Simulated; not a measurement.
# NaCl with two functionals, pressure 100 GPa

Base system: NaCl in the rock salt structure (space group Fm-3m, No. 225; a = 5.696 Å).

(Cell as relaxed with PBE.)

Levels (PAW, earlier PAW set): PBE (420 eV, no SOC); PBEsol (420 eV, no spin-orbit coupling).

Each level relaxes its own structure.

```csv
base,PBE,PBEsol
volume per atom,23.10 Å³,21.97 Å³
lattice parameter a,569.6 pm,560.1 pm
band gap,5.00 eV,5.01 eV
```

Perturbation: cell and atoms relaxed at a pressure of 100 GPa.

| quantity | PBE | PBEsol |
|---|---|---|
| shift of the gap caused by the change | +0.74 eV | (withheld) |
| hole mass (degenerate bands, along [100]) | 0.38, 1.2, 1.2 mₑ (at Γ) | (withheld) |
| smallest direct gap | 7.43 eV | (withheld) |

Question: Given the PBE results, estimate those of PBEsol.

Answer: 
- shift of the gap caused by the change, PBEsol: +0.36 eV
- hole mass (degenerate bands, along [100]), PBEsol: 0.36, 1.2, 1.2 mₑ (at Γ)
- smallest direct gap, PBEsol: 7.14 eV

PBE's shift of the gap caused by the change lies 0.373 eV above PBEsol's; PBE's smallest direct gap lies 0.29 eV above PBEsol's. Neither level is exact; PBEsol is the comparison here, not a measurement.

Load acts through the strain it causes; cell and atoms are relaxed under it. Effective masses come from finite differences of ±0.01 Å⁻¹. Whether these cells are dynamically stable was not tested. The rock salt structure was kept under pressure and no other phases were tried; real NaCl takes the CsCl structure well below 100 GPa, so the compressed cell is hypothetical.
